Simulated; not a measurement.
We consider TiO2 (Pbcn, No. 60, 12 atoms in the cell; start mp-1439; high-pressure phase), described by PBEsol (plane waves, PAW).

Settings: plane-wave cutoff 500 eV, 10×8×8 k mesh (along the axes of the cell as run), gaussian smearing 0.02 eV, no spin polarisation, scalar-relativistic PAW data made under PBE.

Cell (relaxed at this level):

TiO$_{2}$ is taken in the orthorhombic space group Pbcn (No. 60), Pearson symbol oP12. Conventional cell: a = 4.5376 Å, b = 5.4948 Å, c = 4.8791 Å, α = 90.00°, β = 90.00°, γ = 90.00°. Ti on 4c is coordinated by 4 O at 1.867–1.945 Å and 2 O at 2.086 Å. O on 8d has 2 Ti at 1.867–1.945 Å and 1 Ti at 2.086 Å (trigonal planar). (Neighbours: up to the widest gap in distance over summed covalent radii, below 1.35, at either atom; cation-cation and far metal-metal contacts left out.)

Question: Estimate the band gap that the calculation returns.

Answer: 
- band gap = 2.66 eV (on the SCF k mesh)

Note: the relaxation could not lower the start's symmetry, so the cell can be a saddle point above a distorted one.

The computed numbers hold no vibrational or temperature effects.

A start named mp-… is a Materials Project structure, which need not be a measured phase.

The program is an electronic-structure code.
